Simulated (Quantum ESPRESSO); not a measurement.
**A self-consistent single point of NiTe₈Mo₆ (P1, 15 atoms in the cell) with Quantum ESPRESSO**

Method: PBEsol, GBRV 1.5 ultrasoft (PBESOL) pseudopotentials (plane waves; Quantum ESPRESSO).

Input:

```fortran
&control
  calculation = 'scf',
  outdir = './work',
  pseudo_dir = './',
  tprnfor = .true.,
  tstress = .true.,
/
&system
  ibrav = 0,
  nat = 15,
  ntyp = 3,
  ecutwfc = 50,
  ecutrho = 400,
  occupations = 'smearing',
  smearing = 'marzari-vanderbilt',
  degauss = 0.0036749,
/
&electrons
  conv_thr = 1.0e-11,
  mixing_beta = 0.3,
/
ATOMIC_SPECIES
Ni    58.6934  ni_pbesol_v1.4.uspp.F.UPF
Te   127.6000  te_pbesol_v1.uspp.F.UPF
Mo    95.9500  mo_pbesol_v1.uspp.F.UPF
CELL_PARAMETERS angstrom
   7.23578100     0.00000000     0.00000000
  -0.00604800     7.26426700     0.00000000
  -0.69648700    -0.15680100     7.28439300
ATOMIC_POSITIONS crystal
Ni    0.82793000    0.93167000    0.50722000
Te    0.79247000    0.77351000    0.80591000
Te    0.20503000    0.22873000    0.21085000
Te    0.90259000    0.25590000    0.63766000
Te    0.10603000    0.75084000    0.37447000
Te    0.26937000    0.62647000    0.86673000
Te    0.73140000    0.37348000    0.12920000
Te    0.58788000    0.88701000    0.24363000
Te    0.38874000    0.11949000    0.73933000
Mo    0.59046000    0.44362000    0.74744000
Mo    0.41398000    0.54669000    0.24633000
Mo    0.75651000    0.57096000    0.45767000
Mo    0.24812000    0.42352000    0.54181000
Mo    0.45988000    0.76029000    0.57697000
Mo    0.54779000    0.24330000    0.42320000
K_POINTS automatic
3 3 3  0 0 0
```

Log, with long lists cut:

```
     G-vector sticks info
     --------------------
     sticks:   dense  smooth     PW     G-vecs:    dense   smooth      PW
     Sum        5979    2977    799               349049   123389   17285

     bravais-lattice index     =            0
     lattice parameter (alat)  =      13.6736  a.u.
     unit-cell volume          =    2583.8493 (a.u.)^3
     number of atoms/cell      =           15
     number of atomic types    =            3
     number of electrons       =       150.00
     number of Kohn-Sham states=           90
     kinetic-energy cutoff     =      50.0000  Ry
     charge density cutoff     =     400.0000  Ry
     scf convergence threshold =      1.0E-11
     mixing beta               =       0.3000
     number of iterations used =            8  plain     mixing
     Exchange-correlation= SLA  PW   PSX  PSC
                           (   1   4  10   8   0   0   0)

     crystal axes: (cart. coord. in units of alat)
               a(1) = (   1.000000   0.000000   0.000000 )
               a(2) = (  -0.000836   1.003937   0.000000 )
               a(3) = (  -0.096256  -0.021670   1.006718 )

     reciprocal axes: (cart. coord. in units 2 pi/alat)
               b(1) = (  1.000000  0.000833  0.095632 )
               b(2) = ( -0.000000  0.996079  0.021441 )
               b(3) = (  0.000000 -0.000000  0.993327 )

     ./ni_pbesol_v1.4.uspp.F.UPF
     Pseudo is Ultrasoft + core correction, Zval = 18.0
     Using radial grid of  865 points,  6 beta functions with:
     Q(r) pseudized with 10 coefficients,  rinner =    0.980   0.980   0.980
                                                       0.980   0.980

     ./te_pbesol_v1.uspp.F.UPF
     Pseudo is Ultrasoft + core correction, Zval =  6.0
     Using radial grid of  891 points,  5 beta functions with:
     Q(r) pseudized with  6 coefficients,  rinner =    1.800   1.800   1.800
   [... lines left out ...]
        k(    2) = (   0.0000000   0.0000000   0.3311089), wk =   0.1481481
        k(    3) = (   0.0000000   0.3320262   0.0071471), wk =   0.1481481
        k(    4) = (   0.0000000   0.3320262   0.3382559), wk =   0.1481481
        k(    5) = (   0.0000000   0.3320262  -0.3239618), wk =   0.1481481
        k(    6) = (   0.3333333   0.0002775   0.0318772), wk =   0.1481481
        k(    7) = (   0.3333333   0.0002775   0.3629860), wk =   0.1481481
        k(    8) = (   0.3333333   0.0002775  -0.2992317), wk =   0.1481481
        k(    9) = (   0.3333333   0.3323037   0.0390242), wk =   0.1481481
        k(   10) = (   0.3333333   0.3323037   0.3701331), wk =   0.1481481
        k(   11) = (   0.3333333   0.3323037  -0.2920846), wk =   0.1481481
        k(   12) = (   0.3333333  -0.3317487   0.0247301), wk =   0.1481481
        k(   13) = (   0.3333333  -0.3317487   0.3558390), wk =   0.1481481
        k(   14) = (   0.3333333  -0.3317487  -0.3063787), wk =   0.1481481

     Dense  grid:   349049 G-vectors     FFT dimensions: (  90,  90,  90)

     Smooth grid:   123389 G-vectors     FFT dimensions: (  64,  64,  64)

     Initial potential from superposition of free atoms

     starting charge     147.9926, renormalised to     150.0000
     Self-consistent Calculation

     iteration #  1     ecut=    50.00 Ry     beta= 0.30
     Davidson diagonalization with overlap
     ethr =  1.00E-02,  avg # of iterations =  2.0

     negative rho (up, down):  2.891E-05 0.000E+00

     total energy              =   -1386.02319087 Ry
     estimated scf accuracy    <      14.57398448 Ry

     iteration #  2     ecut=    50.00 Ry     beta= 0.30
     Davidson diagonalization with overlap
     ethr =  9.72E-03,  avg # of iterations =  5.0

     total energy              =   -1383.56913108 Ry
     estimated scf accuracy    <     109.59089951 Ry

     iteration #  3     ecut=    50.00 Ry     beta= 0.30
     Davidson diagonalization with overlap
     ethr =  9.72E-03,  avg # of iterations =  5.2

     total energy              =   -1390.80182958 Ry
     estimated scf accuracy    <       3.65124839 Ry

   [... 24 blocks of this kind left out ...]

     iteration # 28     ecut=    50.00 Ry     beta= 0.30
     Davidson diagonalization with overlap
     ethr =  1.00E-13,  avg # of iterations =  1.0

     total energy              =   -1390.80447715 Ry
     estimated scf accuracy    <          3.2E-11 Ry

     iteration # 29     ecut=    50.00 Ry     beta= 0.30
     Davidson diagonalization with overlap
     ethr =  1.00E-13,  avg # of iterations =  1.0
     End of self-consistent calculation

          k = 0.0000 0.0000 0.0000 ( 15449 PWs)   bands (ev):

   -92.9857 -53.7241 -53.5009 -53.4531 -51.2864 -51.2072 -51.1864 -51.1596
   -51.1029 -51.0773 -25.7308 -25.6234 -25.6025 -25.5858 -25.5669 -25.5333
   -25.5252 -25.3031 -25.2916 -25.2424 -25.1366 -25.1172 -25.0776 -25.0464
   -25.0345 -25.0195 -24.9936 -24.9702  -2.9463  -1.9397  -1.6872  -1.6070
    -1.4996  -1.4451  -1.2710  -1.0578   4.0333   4.4127   4.4748   4.7460
     4.8871   5.0951   5.3480   5.4659   5.5410   5.5826   5.7845   5.9074
     6.1612   6.3559   6.4729   6.6089   6.7121   6.7659   7.2114   7.3346
     7.3609   7.4249   7.6651   7.7281   7.8440   7.9050   7.9788   8.1036
     8.2599   8.2816   8.3385   8.4302   8.5615   8.6617   8.8086   9.0469
     9.1553   9.2231   9.4009   9.8516  10.2541  10.6564  10.8456  10.8714
    10.9659  11.1041  11.2830  11.6445  11.7258  11.8166  11.9254  11.9778
    12.1809  12.2821

          k = 0.0000 0.0000 0.3311 ( 15464 PWs)   bands (ev):

   -92.9857 -53.7241 -53.5009 -53.4531 -51.2863 -51.2072 -51.1864 -51.1597
   -51.1029 -51.0773 -25.7302 -25.6230 -25.6023 -25.5865 -25.5666 -25.5342
   -25.5243 -25.3031 -25.2917 -25.2431 -25.1369 -25.1173 -25.0771 -25.0463
   -25.0354 -25.0195 -24.9927 -24.9704  -2.7586  -2.1975  -1.6867  -1.6155
    -1.4770  -1.4033  -1.2701  -1.1214   4.0894   4.3904   4.5458   4.6368
     4.8891   5.1148   5.2835   5.4006   5.5515   5.8820   5.9492   6.1292
     6.1687   6.3133   6.4557   6.5878   6.7592   6.8956   7.0427   7.2423
     7.2769   7.4313   7.5512   7.7475   7.8858   7.9471   8.0121   8.1100
     8.1850   8.3509   8.3637   8.4251   8.6293   8.7023   8.8195   8.8576
     9.1215   9.2615   9.3373   9.6740  10.0507  10.6892  10.8345  10.9512
    11.0215  11.1723  11.4628  11.5865  11.6419  11.7360  11.8824  11.9102
    11.9962  12.0961

   [... 12 blocks of this kind left out ...]

     the Fermi energy is     9.4531 ev

!    total energy              =   -1390.80447715 Ry
     estimated scf accuracy    <          6.8E-12 Ry
     smearing contrib. (-TS)   =       0.00020744 Ry
     internal energy E=F+TS    =   -1390.80468459 Ry

   [... lines left out ...]
     atom    3 type  2   force =     0.01200486    0.01390516    0.01763105
     atom    4 type  2   force =    -0.00910969    0.00361940   -0.01120553
     atom    5 type  2   force =     0.00538946   -0.00780574    0.01241430
     atom    6 type  2   force =     0.01347422   -0.00622017   -0.00922472
     atom    7 type  2   force =    -0.01118626    0.00730562    0.00988975
     atom    8 type  2   force =    -0.00441626   -0.00575199    0.01664284
     atom    9 type  2   force =     0.00759705    0.00991230   -0.01369127
     atom   10 type  3   force =    -0.00480645    0.00537213   -0.02860729
     atom   11 type  3   force =     0.00748070   -0.00944739    0.02506856
     atom   12 type  3   force =    -0.02255330   -0.00186761    0.00618931
     atom   13 type  3   force =     0.02626838    0.00555907   -0.00532037
     atom   14 type  3   force =     0.00948445   -0.02145883   -0.00501022
     atom   15 type  3   force =    -0.00705463    0.02579933    0.00576694

     Total force =     0.086243     Total SCF correction =     0.000007

          total   stress  (Ry/bohr**3)                   (kbar)     P=      -67.41
  -0.00045265  -0.00000164   0.00000468          -66.59       -0.24        0.69
  -0.00000164  -0.00046845  -0.00000227           -0.24      -68.91       -0.33
   0.00000468  -0.00000227  -0.00045361            0.69       -0.33      -66.73

   JOB DONE.
```

The run converged in 29 iterations.

The starting cell comes from a database of computed structures (which also holds hypothetical and non-ambient phases and stackings), without a prior relaxation at this level. Its lattice was rescaled by a random factor within 2.5 % of one. Spin polarisation is off, so a magnetic state, if there is one, cannot be reached. With a pressure of about -7 GPa the cell is away from its equilibrium volume at this level.

Cost on one core of a shared machine: roughly 30 min.
